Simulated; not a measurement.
Start of a relaxation of (GaN)4/(ZnO)4 wurtzite (10-10) superlattice on ZnO +1.0%:

```xyz
32
Lattice="3.3123 0.0000 0.0000 0.0000 5.3467 0.0000 0.0000 0.0000 22.1839" Properties=species:S:1:pos:R:3 pbc="T T T"
Ga     0.0000     0.0000     0.0000
N      0.0000     2.0104     0.0000
Ga     1.6561     2.6734     0.9086
N      1.6561     4.6837     0.9086
Ga     1.6561     0.0000     2.7258
N      1.6561     2.0104     2.7258
Ga     0.0000     2.6734     3.6343
N      0.0000     4.6837     3.6343
Ga     0.0000     0.0000     5.4515
N      0.0000     2.0104     5.4515
Ga     1.6561     2.6734     6.3601
N      1.6561     4.6837     6.3601
Ga     1.6561     0.0000     8.1772
N      1.6561     2.0104     8.1772
Ga     0.0000     2.6734     9.0858
N      0.0000     4.6837     9.0858
Zn     0.0000     0.0000    10.9345
O      0.0000     2.0104    10.9345
Zn     1.6561     2.6734    11.8746
O      1.6561     4.6837    11.8746
Zn     1.6561     0.0000    13.7547
O      1.6561     2.0104    13.7547
Zn     0.0000     2.6734    14.6948
O      0.0000     4.6837    14.6948
Zn     0.0000     0.0000    16.5750
O      0.0000     2.0104    16.5750
Zn     1.6561     2.6734    17.5150
O      1.6561     4.6837    17.5150
Zn     1.6561     0.0000    19.3952
O      1.6561     2.0104    19.3952
Zn     0.0000     2.6734    20.3353
O      0.0000     4.6837    20.3353
```

Computed with PBE (plane waves to 420 eV, PAW). No spin–orbit coupling. Its k-point mesh 7×5×1, Fermi–Dirac width 0.01 eV.

Held fixed: cell quantities a, b, angles; free forces relaxed under 0.02 eV/Å.

Problem. What does it relax into, and how much energy is released?

Solution. The energy falls by 0.255 eV, and the end has space group Pmc2_1, which the start had and the run cannot lower.

```xyz
32
Lattice="3.3123 0.0000 0.0000 0.0000 5.3467 0.0000 0.0000 0.0000 22.2354" Properties=species:S:1:pos:R:3 pbc="T T T"
Ga     0.0000    -0.0055     0.0223
N      0.0000     1.9539     0.0418
Ga     1.6561     2.6201     0.8878
N      1.6561     4.6280     0.8490
Ga     1.6561    -0.0451     2.7258
N      1.6561     1.9581     2.7609
Ga     0.0000     2.6227     3.6383
N      0.0000     4.6300     3.6038
Ga     0.0000    -0.0507     5.4686
N      0.0000     1.9567     5.5031
Ga     1.6561     2.6283     6.3811
N      1.6561     4.6315     6.3460
Ga     1.6561    -0.0533     8.2191
N      1.6561     1.9546     8.2578
Ga     0.0000     2.6678     9.0846
N      0.0000     4.6273     9.0651
Zn     0.0000    -0.0250    10.9341
O      0.0000     2.0623    10.9413
Zn     1.6561     2.7290    11.9075
O      1.6561     4.7391    11.9372
Zn     1.6561     0.0531    13.8104
O      1.6561     2.0712    13.7864
Zn     0.0000     2.7327    14.7167
O      0.0000     4.7454    14.7389
Zn     0.0000     0.0593    16.6255
O      0.0000     2.0720    16.6033
Zn     1.6561     2.7265    17.5318
O      1.6561     4.7446    17.5559
Zn     1.6561     0.0557    19.4347
O      1.6561     2.0658    19.4050
Zn     0.0000     2.6484    20.4081
O      0.0000     4.7357    20.4009
```
